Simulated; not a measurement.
O on the N site (broken-bond start) in zinc-blende BN: one set of geometries, relaxed with PBE, evaluated (PAW, plane waves to 420 eV, 500 eV under r2SCAN) with PBE, r2SCAN.

Cell and caveats: 64-site cell; 2×2×2 shifted k-points; start: the N site; started 0.95 Å off site, one bond broken; finite-size errors of tenths of an eV; flagged in the runs: a doubtful potential alignment, a strain field that reaches the edge of the cell, and with PBE a neutral state whose extra electron sits in the conduction band, so that PBE's two levels and neutral formation energy may not be those of a bound defect state.

```json
[
 {"quantity": "host gap (eV)", "PBE": "4.46", "r2SCAN": "___"},
 {"quantity": "ε(+1/0) above the VBM (eV)", "PBE": "4.43", "r2SCAN": "___"},
 {"quantity": "ε(0/−1) above the VBM (eV)", "PBE": "4.31", "r2SCAN": "___"},
 {"quantity": "neutral formation energy against N2 molecule in a box, O2 molecule in a box (eV)", "PBE": "2.23", "r2SCAN": "___"}
]
```

Task: Given the lower rungs, what does r2SCAN give?

Result: 
- host gap (eV), r2SCAN: 4.99
- ε(+1/0) above the VBM (eV), r2SCAN: 4.81
- ε(0/−1) above the VBM (eV), r2SCAN: 4.58
- neutral formation energy against N2 molecule in a box, O2 molecule in a box (eV), r2SCAN: 2.35

With both functionals ε(0/−1) lies below ε(+1/0), so as computed the neutral state is not the most stable of these at any Fermi level. The levels lie so close to each other and to the conduction band that finite-size errors could swap their order or move them across the band's edge.

The program is a first-principles code.
